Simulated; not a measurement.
Worked example: self-consistent single point of LiCl (Fm-3m, 2 atoms in the cell) in the unnamed code.

Level of theory: PBE, PAW files (plane waves; the unnamed code).

```
CELL_PARAMETERS angstrom
      0.00000     2.50551     2.50551
      2.50551     0.00000     2.50551
      2.50551     2.50551     0.00000
ATOMIC_POSITIONS crystal
  Li 0.00000 0.00000 0.00000
  Cl 0.50000 0.50000 0.50000
```

Reference input (self-consistent single point, DFT, PBE0, plane waves, PAW files made with PBE): basis.ecutwfc = 420 eV; kpoints.mp_grid.grid = 11 11 11; hamiltonian.xc = pbe0; hamiltonian.pseudopotentials = {kind: paw} (the program's default PAW files); scf.occupations.method = fixed. This run's input differs from it in these lines:

Unnamed-code input:
```diff
@@ -13,3 +13,3 @@
 hamiltonian:
-  xc: pbe0
+  xc: pbe
   pseudopotentials: { paw: { folder: ./paw }, kind: paw }
```

Output (repeated stretches shortened):

```
SCF iter   1: F=—  HF=-1287.798579 eV  |F-HF|=—  |Δ(HF+E_count)|=         —  Δρ=2.98e-2  dr2=1.96e-1  ethr=3.10e-3  ⟨swp⟩=5.7  Hψ=3387  notcnv=0  defer=93
all-band conjugate gradients solve this SCF's bands
preconditioner: auto → none
SCF iter   2: F=—  HF=-1287.803264 eV  |F-HF|=—  |Δ(HF+E_count)|=   4.69e-3  Δρ=1.42e-2  dr2=4.17e-2  ethr=1.96e-3  ⟨swp⟩=2.1  Hψ=1086  notcnv=0  defer=98
SCF iter   3: F=—  HF=-1287.810718 eV  |F-HF|=—  |Δ(HF+E_count)|=   7.45e-3  Δρ=2.56e-3  dr2=1.69e-3  ethr=4.17e-4  ⟨swp⟩=2.3  Hψ=812  notcnv=0  defer=103
SCF iter   4: F=—  HF=-1287.810569 eV  |F-HF|=—  |Δ(HF+E_count)|=   1.48e-4  Δρ=4.28e-4  dr2=4.52e-5  ethr=1.69e-5  ⟨swp⟩=3.0  Hψ=859  notcnv=0  defer=108
SCF iter   5: F=—  HF=-1287.810652 eV  |F-HF|=—  |Δ(HF+E_count)|=   8.23e-5  Δρ=3.15e-5  dr2=2.39e-7  ethr=4.52e-7  ⟨swp⟩=2.3  Hψ=860  notcnv=0  defer=107
SCF iter   6: F=-1287.810652 eV  HF=-1287.810652 eV  |F-HF|=5.23e-9  |Δ(HF+E_count)|=   3.00e-7  Δρ=3.50e-6  dr2=2.18e-9  ethr=1.00e-9  ⟨swp⟩=8.1  Hψ=3151  notcnv=0
SCF 1 converged in 6 iterations: F = -1287.810652 eV  dr2 = 2.18e-9
Free energy (F): -1287.810652 eV
Internal energy: -1287.810652 eV  (E = F + TS)
E sigma→0 (E₀):  -1287.810652 eV
Fermi energy:    2.318818 eV
--- Forces (eV/Å), atoms counted from 1 ---
  atom   1  Li    -0.00000000     0.00000000    -0.00000000
  atom   2  Cl     0.00000000    -0.00000000    -0.00000000
--- Stress (GPa, compression-positive) ---
        3.133833       0.000000       0.000000
       -0.000000       3.133833      -0.000000
        0.000000       0.000000       3.133833
  P = ⅓ Tr σ = 3.1338 GPa (31.338 kbar)
  The stress holds the Pulay correction. Without it, at fixed plane waves, as pw.x and ABINIT print it: P = 3.1291 GPa
```

The run converged in 6 iterations. Against the reference run the pressure goes from 2.28 to 3.13 GPa and the gap on the mesh goes from 8.892 to 6.753 eV.

The starting cell comes from a database of computed structures (which also holds hypothetical and non-ambient phases and stackings), without a prior relaxation at this level. Its lattice was rescaled by a random factor within 2.5 % of one. With a pressure of about 3 GPa the cell is away from its equilibrium volume at this level. The unnamed code's pressure includes its estimate of the finite-basis (Pulay) stress.
